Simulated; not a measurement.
A structure of BaTiO3/CaTiO3 cubic perovskite (001) superlattice Ba5Ca3Ti8O24 on CaTiO3, with like interfaces (BaTiO3 and CaTiO3 held in this type, which need not be the stable form; untilted and non-polar, as the cell's symmetry holds it, where a distortion can lie lower) off equilibrium:

```yaml
crystal:
  lattice:
    - [3.88221, 0.00000, 0.00000]
    - [0.00000, 3.88221, 0.00000]
    - [0.00000, 0.00000, 32.33014]
  atoms:
    - { symbol: Ba, position: [0.00000, 0.00000, 0.00000] }
    - { symbol: O, position: [0.50000, 0.50000, 0.00000] }
    - { symbol: Ti, position: [0.50000, 0.50000, 0.06398] }
    - { symbol: O, position: [0.50000, 0.00000, 0.06398] }
    - { symbol: O, position: [0.00000, 0.50000, 0.06398] }
    - { symbol: Ba, position: [0.00000, 0.00000, 0.12795] }
    - { symbol: O, position: [0.50000, 0.50000, 0.12795] }
    - { symbol: Ti, position: [0.50000, 0.50000, 0.19193] }
    - { symbol: O, position: [0.50000, 0.00000, 0.19193] }
    - { symbol: O, position: [0.00000, 0.50000, 0.19193] }
    - { symbol: Ba, position: [0.00000, 0.00000, 0.25590] }
    - { symbol: O, position: [0.50000, 0.50000, 0.25590] }
    - { symbol: Ti, position: [0.50000, 0.50000, 0.31988] }
    - { symbol: O, position: [0.50000, 0.00000, 0.31988] }
    - { symbol: O, position: [0.00000, 0.50000, 0.31988] }
    - { symbol: Ba, position: [0.00000, 0.00000, 0.38386] }
    - { symbol: O, position: [0.50000, 0.50000, 0.38386] }
    - { symbol: Ti, position: [0.50000, 0.50000, 0.44783] }
    - { symbol: O, position: [0.50000, 0.00000, 0.44783] }
    - { symbol: O, position: [0.00000, 0.50000, 0.44783] }
    - { symbol: Ba, position: [0.00000, 0.00000, 0.51181] }
    - { symbol: O, position: [0.50000, 0.50000, 0.51181] }
    - { symbol: Ti, position: [0.50000, 0.50000, 0.57578] }
    - { symbol: O, position: [0.50000, 0.00000, 0.57578] }
    - { symbol: O, position: [0.00000, 0.50000, 0.57578] }
    - { symbol: Ca, position: [0.00000, 0.00000, 0.63582] }
    - { symbol: O, position: [0.50000, 0.50000, 0.63582] }
    - { symbol: Ti, position: [0.50000, 0.50000, 0.69586] }
    - { symbol: O, position: [0.50000, 0.00000, 0.69586] }
    - { symbol: O, position: [0.00000, 0.50000, 0.69586] }
    - { symbol: Ca, position: [0.00000, 0.00000, 0.75590] }
    - { symbol: O, position: [0.50000, 0.50000, 0.75590] }
    - { symbol: Ti, position: [0.50000, 0.50000, 0.81594] }
    - { symbol: O, position: [0.50000, 0.00000, 0.81594] }
    - { symbol: O, position: [0.00000, 0.50000, 0.81594] }
    - { symbol: Ca, position: [0.00000, 0.00000, 0.87598] }
    - { symbol: O, position: [0.50000, 0.50000, 0.87598] }
    - { symbol: Ti, position: [0.50000, 0.50000, 0.93602] }
    - { symbol: O, position: [0.50000, 0.00000, 0.93602] }
    - { symbol: O, position: [0.00000, 0.50000, 0.93602] }
```

Computed with PBE (plane waves to 420 eV, PAW). No spin–orbit coupling; the runs are not spin-polarised. Its k-point mesh 6×6×1, Fermi–Dirac width 0.01 eV.

What forces act on the atoms (eV/Å, in the order given), and what is the pressure?


```csv
atom,Fx,Fy,Fz
Ba1,0.000,0.000,0.060
O2,0.000,0.000,0.134
Ti3,0.000,0.000,-0.019
O4,0.000,0.000,-0.007
O5,0.000,0.000,-0.007
Ba6,0.000,0.000,0.005
O7,0.000,0.000,0.007
Ti8,0.000,0.000,-0.001
O9,0.000,0.000,-0.001
O10,0.000,0.000,-0.001
Ba11,0.000,0.000,0.000
O12,0.000,0.000,0.000
Ti13,0.000,0.000,0.001
O14,0.000,0.000,0.001
O15,0.000,0.000,0.001
Ba16,0.000,0.000,-0.005
O17,0.000,0.000,-0.007
Ti18,0.000,0.000,0.019
O19,0.000,0.000,0.007
O20,0.000,0.000,0.007
Ba21,0.000,0.000,-0.060
O22,0.000,0.000,-0.134
Ti23,0.000,0.000,-0.357
O24,0.000,0.000,0.367
O25,0.000,0.000,0.367
Ca26,0.000,0.000,-0.074
O27,0.000,0.000,-0.173
Ti28,0.000,0.000,0.010
O29,0.000,0.000,0.006
O30,0.000,0.000,0.006
Ca31,0.000,0.000,0.000
O32,0.000,0.000,0.000
Ti33,0.000,0.000,-0.010
O34,0.000,0.000,-0.006
O35,0.000,0.000,-0.006
Ca36,0.000,0.000,0.074
O37,0.000,0.000,0.173
Ti38,0.000,0.000,0.357
O39,0.000,0.000,-0.367
O40,0.000,0.000,-0.367
```

Pressure: 5.27 GPa.
